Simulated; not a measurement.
# Competing hops of interstitial Li in quartz-type GeO2, charge state +1

Defect: interstitial Li in quartz-type GeO2, charge state +1. The numbers are results of PBE, PAW (plane waves to 420 eV), not measurements.

72-site cell at the relaxed PBE lattice, the Γ point alone, smearing 0.01 eV, spin-restricted, no finite-size correction. No zero-point or tunnelling terms. The host's phase is taken as given; its stability against other phases was not computed. The charge state is imposed; whether it is stable for some Fermi level was not computed. Sites that were not tried may lie lower.

Barriers: single points on a 2×2×2 k-point mesh shifted by half a step along c at the bands' geometries.

| Route | Start site over the lowest site run (eV) | Hop (Å) | Forward barrier (eV) | Backward barrier (eV) | Neighbours at the start | Neighbours at the saddle | Saddle order | Forward, on the band's own sampling (eV) |
|---|---|---|---|---|---|---|---|---|
| one Li atom jumps by itself | 0.00 | 1.95 | 0.17 | 0.17 | 2 O at 1.97, 2 O at 2.00 Å | 2 O at 1.92, O at 2.09, O at 2.10 Å | not checked, on a symmetry element | 0.17 |
| several atoms move together, Li the farthest | 0.00 | 1.64 | 0.23 | 0.03 | 2 O at 1.97, 2 O at 2.00 Å | O at 1.88, O at 1.97, O at 2.18, O at 2.29 Å | not checked | 0.24 |

Paths come from climbing-image nudged elastic band runs. Of the routes that converged and passed our checks, the lowest saddle point lies 0.17 eV above the lowest of the sites run (one Li atom jumps by itself); other sites, such as split forms, and other routes may lie lower. A band can be held on a symmetry element, so unchecked saddle points there may be too high.

The whole set of runs took about 1.0 core-hours (a rough figure).
